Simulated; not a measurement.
Starting structure for the (113) surface of silicon, 1 pair of surface atoms bonded, CH3 on every dangling bond (bottom of the slab: built like the top, H on every dangling bond, free).

```yaml
crystal:
  lattice:
    - [7.73575, 0.00000, 0.00000]
    - [1.93394, 6.41414, 0.00000]
    - [0.00000, 0.00000, 33.50000]
  atoms:
    - { symbol: Si, position: [0.10077, 0.00000, 0.28251] }
    - { symbol: Si, position: [0.39923, 0.00000, 0.28251] }
    - { symbol: Si, position: [0.40909, 0.36364, 0.29482] }
    - { symbol: Si, position: [0.90909, 0.36364, 0.29482] }
    - { symbol: Si, position: [0.13636, 0.45455, 0.33174] }
    - { symbol: Si, position: [0.63636, 0.45455, 0.33174] }
    - { symbol: Si, position: [0.54545, 0.81818, 0.34405] }
    - { symbol: Si, position: [0.04545, 0.81818, 0.34405] }
    - { symbol: Si, position: [0.27273, 0.90909, 0.38097] }
    - { symbol: Si, position: [0.77273, 0.90909, 0.38097] }
    - { symbol: Si, position: [0.68182, 0.27273, 0.39328] }
    - { symbol: Si, position: [0.18182, 0.27273, 0.39328] }
    - { symbol: Si, position: [0.40909, 0.36364, 0.43020] }
    - { symbol: Si, position: [0.90909, 0.36364, 0.43020] }
    - { symbol: Si, position: [0.81818, 0.72727, 0.44251] }
    - { symbol: Si, position: [0.31818, 0.72727, 0.44251] }
    - { symbol: Si, position: [0.54545, 0.81818, 0.47944] }
    - { symbol: Si, position: [0.04545, 0.81818, 0.47944] }
    - { symbol: Si, position: [0.95455, 0.18182, 0.49175] }
    - { symbol: Si, position: [0.45455, 0.18182, 0.49175] }
    - { symbol: Si, position: [0.68182, 0.27273, 0.52867] }
    - { symbol: Si, position: [0.18182, 0.27273, 0.52867] }
    - { symbol: Si, position: [0.09091, 0.63636, 0.54098] }
    - { symbol: Si, position: [0.59091, 0.63636, 0.54098] }
    - { symbol: Si, position: [0.81818, 0.72727, 0.57790] }
    - { symbol: Si, position: [0.31818, 0.72727, 0.57790] }
    - { symbol: Si, position: [0.22727, 0.09091, 0.59021] }
    - { symbol: Si, position: [0.72727, 0.09091, 0.59021] }
    - { symbol: Si, position: [0.95455, 0.18182, 0.62713] }
    - { symbol: Si, position: [0.45455, 0.18182, 0.62713] }
    - { symbol: Si, position: [0.36364, 0.54545, 0.63944] }
    - { symbol: Si, position: [0.86364, 0.54545, 0.63944] }
    - { symbol: Si, position: [0.09091, 0.63636, 0.67636] }
    - { symbol: Si, position: [0.59091, 0.63636, 0.67636] }
    - { symbol: Si, position: [0.39923, 0.00000, 0.68867] }
    - { symbol: Si, position: [0.10077, 0.00000, 0.68867] }
    - { symbol: H, position: [0.06183, 0.93987, 0.24172] }
    - { symbol: H, position: [0.46823, 0.93987, 0.24172] }
    - { symbol: H, position: [0.38069, 0.47724, 0.25636] }
    - { symbol: H, position: [0.88069, 0.47724, 0.25636] }
    - { symbol: C, position: [0.12680, 0.49282, 0.72495] }
    - { symbol: H, position: [0.10126, 0.60416, 0.74970] }
    - { symbol: H, position: [0.03440, 0.39663, 0.72722] }
    - { symbol: H, position: [0.26603, 0.39245, 0.72677] }
    - { symbol: C, position: [0.62680, 0.49282, 0.72495] }
    - { symbol: H, position: [0.60126, 0.60416, 0.74970] }
    - { symbol: H, position: [0.53440, 0.39663, 0.72722] }
    - { symbol: H, position: [0.76603, 0.39245, 0.72677] }
    - { symbol: C, position: [0.44843, 0.07598, 0.74021] }
    - { symbol: H, position: [0.32525, 0.11264, 0.75824] }
    - { symbol: H, position: [0.55117, 0.94724, 0.75415] }
    - { symbol: H, position: [0.49807, 0.21315, 0.73884] }
    - { symbol: C, position: [0.01358, 0.07598, 0.74021] }
    - { symbol: H, position: [0.11866, 0.11188, 0.75828] }
    - { symbol: H, position: [0.89576, 0.21361, 0.73885] }
    - { symbol: H, position: [0.97458, 0.94753, 0.75410] }
```

Computed with PBE (plane waves to 420 eV, PAW).

Model: 56-atom slab, 17.3 Å thick at the start with caps and adatoms, 4x5x1 mesh, Fermi-Dirac 0.025 eV, dipole correction, 4 atoms held, the rest relaxed; no symmetry held; no spin, no spin-orbit, no U. Held atoms (counted from 1): 17, 18, 19, 20.

**Question.** Which atoms move most when this structure relaxes, how far, and what energy is gained?

**Answer.** the energy falls by 1.89 eV; like top atoms buckled by 0.5 Å. It is one candidate, not shown to be the stable structure of the face. Moves over a fifth of the largest (Å, atoms counted from 1):

```tsv
atom	Δx	Δy	Δz
H43	0.06	1.36	0.57
H55	-0.52	-1.30	0.08
H54	-0.95	0.73	-0.45
H47	-0.01	1.01	0.56
H56	1.03	0.17	0.16
H50	0.51	-0.92	0.01
H51	0.70	0.45	-0.51
H44	-0.95	-0.13	0.08
H42	0.90	-0.11	-0.17
H46	0.83	-0.13	-0.21
H48	-0.76	-0.28	-0.03
H52	-0.57	0.08	0.15
H37	-0.20	-0.15	0.25
C41	0.02	0.32	0.11
```

Path of the relaxation:

```csv
step,E − E_final (eV),largest force component (eV/Å)
1,1.890,1.558
3,0.439,0.205
6,0.284,0.296
8,0.196,0.526
10,0.077,0.110
12,0.012,0.027
16,0.001,0.096
18,0.000,0.007
```
